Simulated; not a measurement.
## How the smallest direct gap on the k points sampled of SnGeO3 (R-3, No. 148, 10 atoms in the cell; start mp-1101394) moves with the method

No measured value is used here.

```json
[
 {"level (code)": "LDA", "value (eV)": "2.90"},
 {"level (code)": "PBEsol", "value (eV)": "2.95"},
 {"level (code)": "dielectric-dependent PBEsol hybrid", "value (eV)": "?"},
 {"level (code)": "HSE06", "value (eV)": "4.02"},
 {"level (code)": "HSE06+SOC", "value (eV)": "4.02"},
 {"level (code)": "PBE0", "value (eV)": "?"}
]
```

Question: Some entries are withheld; supply them.

Answer: 
- dielectric-dependent PBEsol hybrid, value (eV): 4.44
- PBE0, value (eV): 4.73

At these levels the smallest gap is indirect and lower: LDA 2.68, PBEsol 2.69, dielectric-dependent PBEsol hybrid 4.04, HSE06 3.62, HSE06+SOC 3.62, PBE0 4.32 eV. Computed values are for a static lattice. Levels without +SOC have no spin–orbit coupling; where heavier elements are present it shifts gaps, mostly down, and can invert bands.  The dielectric-dependent PBEsol hybrid took an exact-exchange fraction of 0.215 (1/ε∞ as computed). Values are at the PBE-D3(BJ) cell. Cutoffs and k meshes differ between the levels. The program's density-functional and Hartree–Fock values are scalar-relativistic unless marked +SOC, with PAW data made under PBE.

A start named mp-… is a Materials Project structure, which need not be a measured phase.
